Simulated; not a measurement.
Consider this model of liquid or glassy (it is in mid-quench) Hf18O37Sr. The frame is taken from the quench, at a set temperature of 2392 K (mean kinetic temperature of the ramp that ends there 2606 K), run with the CHGNet potential and a short-range wall. O atoms were pushed apart under 1.9 Å during the dynamics, to hinder bonds among them. The volume is set by the preparation, not predicted. It is a model cell: composition and starting density were chosen by hand, and all elements were melted together. The stretch lasted under a few ps.

```
Hf18SrO37
1.0
    9.01332     0.00000     0.00000
    0.00000     9.01332     0.00000
    0.00000     0.00000     9.01332
Hf O Sr
18 37 1
Direct
  0.45977   0.93319   0.65279
  0.85486   0.72337   0.40568
  0.21884   0.17427   0.44237
  0.48201   0.46605   0.24575
  0.04531   0.06633   0.03711
  0.59773   0.27939   0.56349
  0.23616   0.80438   0.32941
  0.98715   0.38946   0.76328
  0.71495   0.85971   0.05063
  0.86307   0.10194   0.63387
  0.32865   0.89972   0.00863
  0.59442   0.53993   0.87520
  0.84644   0.29357   0.32073
  0.57523   0.02373   0.32982
  0.35657   0.54968   0.56506
  0.28983   0.32312   0.86062
  0.05550   0.56875   0.10026
  0.91502   0.77226   0.77684
  0.22456   0.69460   0.09255
  0.03881   0.76526   0.33433
  0.37907   0.80131   0.81666
  0.64317   0.06469   0.71554
  0.91759   0.23131   0.12770
  0.40738   0.35788   0.45411
  0.24677   0.72729   0.54705
  0.69239   0.76871   0.85379
  0.97289   0.47323   0.29158
  0.43420   0.44594   0.99406
  0.72829   0.11473   0.45234
  0.85386   0.32343   0.59510
  0.03680   0.18537   0.77274
  0.52131   0.98865   0.12254
  0.21365   0.40250   0.66461
  0.57669   0.58000   0.64980
  0.14278   0.40211   0.98956
  0.66236   0.53146   0.38264
  0.96972   0.16310   0.41904
  0.02850   0.60325   0.86074
  0.58918   0.67462   0.11844
  0.34909   0.60922   0.31581
  0.50773   0.83168   0.48023
  0.49972   0.31439   0.77448
  0.18308   0.98992   0.19629
  0.89621   0.71982   0.05862
  0.42775   0.12322   0.55902
  0.86520   0.03040   0.90328
  0.87312   0.89961   0.54450
  0.11289   0.91524   0.87568
  0.79829   0.40457   0.87454
  0.74249   0.87889   0.29600
  0.25126   0.96826   0.46730
  0.59114   0.24840   0.27236
  0.28919   0.27485   0.24524
  0.25446   0.13734   0.92668
  0.92007   0.63408   0.61629
  0.66383   0.20608   0.97529
```

Calculation: PBE, scalar-relativistic without spin-orbit coupling (plane waves to 420 eV, PAW). Sampling: the zone centre alone; Fermi-Dirac width 0.1 eV; no spin polarisation.

Task: What static pressure (without the ions' kinetic part) does the frame have on this sampling and cutoff?

Result: 61.7 kbar

Task: Give the DFT forces beside those of the CHGNet potential, and the mean absolute difference of the components.

Result: 
```
atom     Fx     Fy     Fz  Fx CHGNet  Fy CHGNet  Fz CHGNet
----  -----  -----  -----  ---------  ---------  ---------
Hf1   -0.24  -1.97   1.11      -0.02      -1.80       1.29
Hf2   -3.26  -3.53   3.03      -2.96      -2.92       2.28
Hf3    0.64   3.80  -3.37       0.48       3.27      -2.87
Hf4    1.45  -0.99  -0.91       1.48      -0.47      -0.80
Hf5    1.48   1.54  -3.03       0.93       1.63      -2.99
Hf6   -1.99   2.37   1.08      -1.76       1.64       1.02
Hf7    2.12  -1.60   0.98       2.37      -1.72       0.58
Hf8   -1.26   5.85  -0.67      -0.91       4.89       0.02
Hf9    0.89  -4.64   1.73       0.78      -4.35       1.98
Hf10   1.48  -3.07   1.45       1.39      -2.97       1.35
Hf11  -3.15  -2.08  -2.64      -2.68      -1.77      -2.38
Hf12   2.11   1.72  -1.53       1.94       1.56      -1.07
Hf13  -1.24   3.55  -1.05      -1.52       3.26      -0.96
Hf14  -1.13  -1.70   2.52      -0.29      -1.93       2.59
Hf15   1.44   1.52  -0.53       1.62       1.68      -0.39
Hf16   2.23   1.88   0.11       1.65       2.03       0.36
Hf17  -1.12   0.30  -0.72      -0.97      -0.01      -0.88
Hf18   2.13   0.34   1.37       1.77       0.28       1.21
O19    2.27   3.53   0.15       2.06       3.64       0.39
O20   -0.41  -0.61  -1.78      -0.52      -0.65      -1.90
O21    1.02   0.96   1.72       1.13       0.75       1.58
O22    0.54   0.52  -0.11       0.57       0.56      -0.32
O23   -1.14  -1.25  -0.77      -0.79      -1.52      -0.75
O24    1.11   1.18   1.33       0.97       1.31       0.71
O25   -0.70  -0.71   0.70      -0.49      -1.27       0.59
O26    0.26  -0.84  -1.38       0.32      -0.77      -1.13
O27   -0.45   0.75   0.12      -0.46       0.91       0.48
O28    0.82   0.19   1.86       1.07       0.14       1.54
O29   -1.68   1.54   0.55      -2.49       2.34       0.54
O30   -2.63   0.68  -0.55      -2.47       0.89      -0.75
O31    0.32  -0.91  -0.64       0.16      -0.45      -1.01
O32   -0.37  -0.43  -2.76      -0.67      -0.44      -2.74
O33   -0.85   0.14  -0.62      -0.77       0.27      -0.77
O34   -2.39  -1.39   1.81      -2.44      -1.73       1.91
O35   -1.53  -0.82  -0.15      -1.71      -0.44      -0.27
O36    0.39  -1.67  -1.12       0.32      -2.27      -0.89
O37    6.02  -2.06   1.74       6.23      -1.90       1.71
O38    0.18  -0.50   0.09       0.13      -0.46      -0.18
O39   -0.10  -0.30  -2.09       0.04       0.10      -2.67
O40   -0.72  -0.10   2.12      -0.68      -0.29       2.12
O41    1.55   1.27  -2.17       0.96       1.20      -1.87
O42    1.95   0.59  -1.06       2.20       0.85      -1.49
O43    0.54  -0.74  -1.61       0.55      -0.58      -1.54
O44   -1.57   2.27   0.67      -1.40       2.05       0.52
O45    0.10   2.12  -1.35      -0.31       1.72      -1.53
O46   -2.87  -2.06   1.27      -2.90      -2.02       1.27
O47    0.73  -0.13   2.54       0.88      -0.59       3.08
O48   -0.08  -0.98   1.69      -0.17      -1.20       1.56
O49   -2.92   1.28   1.20      -2.73       1.31       0.72
O50   -0.87   1.48  -2.65      -0.99       1.13      -2.70
O51   -0.19   1.53   0.89      -0.29       2.09       0.87
O52    1.60   0.17  -1.04       1.62       0.14      -0.97
O53   -1.02  -1.50   1.49      -0.70      -1.08       2.03
O54    1.41  -5.45   2.77       1.21      -5.16       2.93
O55   -0.78  -0.88  -1.65      -0.66      -0.76      -1.33
Sr56  -0.13  -0.13  -0.11      -0.06      -0.14      -0.08
```
(forces in eV/Å)
Mean absolute difference 0.234 eV/Å against an r.m.s. DFT component of 1.77 eV/Å.
